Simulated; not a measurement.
Step by step: formation energy of MoN (P-6m2) from the elements

Consider the formation energy of MoN (P-6m2) from the elements. Reaction: Mo (bcc) + 1/2 N2 (gas) → MoN (P-6m2). Negative: the products are lower in energy. The value is per atom of the solid.

MoN (P-6m2), 2 atoms in the cell; this is a cell whose start was taken from, or built on, an entry of a structure database, and that this text hasn't matched to a measured one; metallic (partly filled levels) with PBE; spin state with PBE: run without spin. Conventional cell: a = 2.8724 Å, b = 2.8724 Å, c = 2.8490 Å, α = 90.00°, β = 90.00°, γ = 120.00°.

The program with PAW potentials; structures come from PBE relaxations, nuclei static, no net charge. The program runs with its PAW set soft_1. A dispersion term (D3(BJ), or D4 for r2SCAN) was computed beside these levels and is taken off wherever the name lacks it. Space groups of crystals are read within 0.01 Å. The d electrons get no Hubbard U.

Total energies of the cells in eV, at zero smearing width. They compare only within one column; the weights balance every element.

| cell | atoms | weight | PBE |
|---|---|---|---|
| MoN (P-6m2) | 2 | +2 | -5340.67296 |
| Mo (bcc) | 1 | −2 | -4956.05664 |
| N2 (gas) | 2 | −1 | -768.03289 |

PBE: 2 × (-5340.67296) − 2 × (-4956.05664) − (-768.03289) = -1.200 eV; dividing by 4 atoms gives -0.30 eV/atom.

What follows from the PBE value: A formula unit of MoN has 2 atoms, so it forms with -0.2999 × 2 = -0.600 eV, or -57.9 kJ/mol at 96.485 kJ/mol per eV.
